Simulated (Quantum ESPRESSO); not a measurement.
## Quantum ESPRESSO run on TaGa3 (I4/mmm, 4 atoms in the cell): self-consistent single point

Level of theory: LDA (PW92), PseudoDojo standard norm-conserving (LDA) pseudopotentials (plane waves; Quantum ESPRESSO 7.5).

Input as run:

```fortran
&control
 calculation = 'scf'
 prefix = 'run'
 outdir = './tmp/'
 pseudo_dir = './'
 tprnfor = .true.
 tstress = .true.
/
&system
 ibrav = 0
 nat = 4
 ntyp = 2
 ecutwfc = 80
 occupations = 'smearing'
 smearing = 'fermi-dirac'
 degauss = 0.0073499
/
&electrons
 conv_thr = 1.0d-10
/
ATOMIC_SPECIES
Ta   180.9479  Ta.upf
Ga    69.7230  Ga.upf
ATOMIC_POSITIONS angstrom
Ta    0.000000000    0.000000000    0.000000000
Ga    0.000000000    0.000000000    4.331880000
Ga    0.000000000    1.895170000    2.165940000
Ga    1.895170000    0.000000000    2.165940000
K_POINTS automatic
9 9 9  0 0 0
CELL_PARAMETERS angstrom
  -1.895170000     1.895170000     4.331880000
   1.895170000    -1.895170000     4.331880000
   1.895170000     1.895170000    -4.331880000
```

Log, with long lists cut:

```
     Message from routine setup:
     using ibrav=0 with symmetry is DISCOURAGED, use correct ibrav instead
     G-vector sticks info
     --------------------
     sticks:   dense  smooth     PW     G-vecs:    dense   smooth      PW
     Sum        2119    2119    619                40543    40543    6577

     bravais-lattice index     =            0
     lattice parameter (alat)  =       9.6262  a.u.
     unit-cell volume          =     419.9807 (a.u.)^3
     number of atoms/cell      =            4
     number of atomic types    =            2
     number of electrons       =        52.00
     number of Kohn-Sham states=           31
     kinetic-energy cutoff     =      80.0000  Ry
     charge density cutoff     =     320.0000  Ry
     scf convergence threshold =      1.0E-10
     mixing beta               =       0.7000
     number of iterations used =            8  plain     mixing
     Exchange-correlation= SLA  PW   NOGX NOGC
                           (   1   4   0   0   0   0   0)

     crystal axes: (cart. coord. in units of alat)
               a(1) = (  -0.372042   0.372042   0.850394 )
               a(2) = (   0.372042  -0.372042   0.850394 )
               a(3) = (   0.372042   0.372042  -0.850394 )

     reciprocal axes: (cart. coord. in units 2 pi/alat)
               b(1) = (  0.000000  1.343935  0.587963 )
               b(2) = (  1.343935  0.000000  0.587963 )
               b(3) = (  1.343935  1.343935  0.000000 )

     ./Ta.upf
     Pseudo is Norm-conserving + core correction, Zval = 13.0
     Using radial grid of 1432 points,  8 beta functions with:

     ./Ga.upf
     Pseudo is Norm-conserving + core correction, Zval = 13.0
     Using radial grid of 1858 points,  6 beta functions with:

     atomic species   valence    mass     pseudopotential
     Ta               13.00   180.94790     Ta( 1.00)
     Ga               13.00    69.72300     Ga( 1.00)

     16 Sym. Ops., with inversion, found

   Cartesian axes

     site n.     atom                  positions (alat units)
         1        Ta     tau(   1) = (   0.0000000   0.0000000   0.0000000  )
         2        Ga     tau(   2) = (   0.0000000   0.0000000   0.8503938  )
         3        Ga     tau(   3) = (   0.0000000   0.3720419   0.4251969  )
         4        Ga     tau(   4) = (   0.3720419   0.0000000   0.4251969  )

     number of k points=    75  Fermi-Dirac smearing, width (Ry)=  0.0073
                       cart. coord. in units 2pi/alat
        k(    1) = (   0.0000000   0.0000000   0.0000000), wk =   0.0027435
        k(    2) = (   0.1493261   0.1493261   0.0000000), wk =   0.0109739
        k(    3) = (   0.2986521   0.2986521   0.0000000), wk =   0.0109739
   [... 72 lines left out ...]

     Dense  grid:    40543 G-vectors     FFT dimensions: (  60,  60,  60)

     Initial potential from superposition of free atoms

     starting charge      51.9931, renormalised to      52.0000

     Self-consistent Calculation

     iteration #  1     ecut=    80.00 Ry     beta= 0.70
     Davidson diagonalization with overlap
     ethr =  1.00E-02,  avg # of iterations =  2.9

     Threshold (ethr) on eigenvalues was too large:
     Diagonalizing with lowered threshold

     Davidson diagonalization with overlap
     ethr =  1.37E-04,  avg # of iterations =  5.5

     total energy              =    -588.56076712 Ry
     estimated scf accuracy    <       0.07481585 Ry

     iteration #  2     ecut=    80.00 Ry     beta= 0.70
     Davidson diagonalization with overlap
     ethr =  1.44E-04,  avg # of iterations =  2.7

     total energy              =    -588.56966529 Ry
     estimated scf accuracy    <       0.03152689 Ry

     iteration #  3     ecut=    80.00 Ry     beta= 0.70
     Davidson diagonalization with overlap
     ethr =  6.06E-05,  avg # of iterations =  3.2

     total energy              =    -588.57747882 Ry
     estimated scf accuracy    <       0.01643226 Ry

   [... 6 blocks of this kind left out ...]

     iteration # 10     ecut=    80.00 Ry     beta= 0.70
     Davidson diagonalization with overlap
     ethr =  1.88E-12,  avg # of iterations =  4.5

     total energy              =    -588.58064141 Ry
     estimated scf accuracy    <          3.8E-10 Ry

     iteration # 11     ecut=    80.00 Ry     beta= 0.70
     Davidson diagonalization with overlap
     ethr =  7.23E-13,  avg # of iterations =  2.2

     End of self-consistent calculation

          k = 0.0000 0.0000 0.0000 (  5063 PWs)   bands (ev):

   -52.2911 -18.8388 -18.8388 -18.6702   0.3093   0.4187   0.4559   0.5369
     0.5495   0.5503   0.5503   0.6119   0.6119   0.6462   0.8436   0.8498
     0.8498   0.9027   1.0622   3.6062  10.7340  12.2882  13.1789  13.5208
    13.5208  15.4764  16.5775  17.4134  17.4134  19.4553  19.8201

          k = 0.1493 0.1493 0.0000 (  5101 PWs)   bands (ev):

   -52.2908 -18.8462 -18.8444 -18.6693   0.3409   0.4432   0.4808   0.5426
     0.5450   0.5550   0.5567   0.6011   0.6450   0.6642   0.8219   0.8243
     0.8539   0.8837   1.0178   3.9003  10.9616  11.9539  12.3414  12.9896
    13.8931  14.7721  16.9853  17.7648  18.0360  18.4625  19.5132

   [... 73 blocks of this kind left out ...]

     the Fermi energy is    16.0168 ev

!    total energy              =    -588.58064141 Ry
     estimated scf accuracy    <          3.5E-12 Ry
     smearing contrib. (-TS)   =      -0.00228481 Ry
     internal energy E=F+TS    =    -588.57835660 Ry

     The total energy is F=E-TS. E is the sum of the following terms:
     one-electron contribution =    -142.07754504 Ry
     hartree contribution      =     120.21911165 Ry
     xc contribution           =    -153.07206611 Ry
     ewald contribution        =    -413.64785710 Ry

     convergence has been achieved in  11 iterations

     Forces acting on atoms (cartesian axes, Ry/au):

     atom    1 type  1   force =     0.00000000    0.00000000    0.00000000
   [... zero for the other atoms too ...]

     Total force =     0.000000     Total SCF correction =     0.000000

          total   stress  (Ry/bohr**3)                   (kbar)     P=      -57.70
  -0.00041021   0.00000000   0.00000000          -60.34        0.00        0.00
  -0.00000000  -0.00041021  -0.00000000           -0.00      -60.34       -0.00
  -0.00000000  -0.00000000  -0.00035625           -0.00       -0.00      -52.41

   JOB DONE.
```

The run converged in 11 iterations.

The starting cell comes from a database of computed structures (which also holds hypothetical and non-ambient phases and stackings), without a prior relaxation at this level. Spin polarisation is off. With a pressure of about -6 GPa the cell is away from its equilibrium volume at this level.

Cost on one core of a shared machine: roughly 4 min.
